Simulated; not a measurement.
**Metal–Te bond length (Å) in related cells**

A. MgTe (zinc blende, F-43m)
B. CdTe (zinc blende, F-43m)
C. HgTe (zinc blende, F-43m)

Plane-wave PAW calculations with the program, its PAW set soft_1. Each column's cells are at rest at that level. Cells are local rest points, mostly with their start's symmetry. Atoms count as bonded under 1.18 times the sum of their covalent radii (1.35 for H and a metal); two metal atoms count in their first shell alone, and not where both have two or more other neighbours (but for close pairs of Ga, In, Hg or Tl). Mean, with the range where bonds differ.

```tsv
cell	PBE
A	2.819
B	2.866
C	2.881
```

With PBE the value is lowest for A and highest for C.
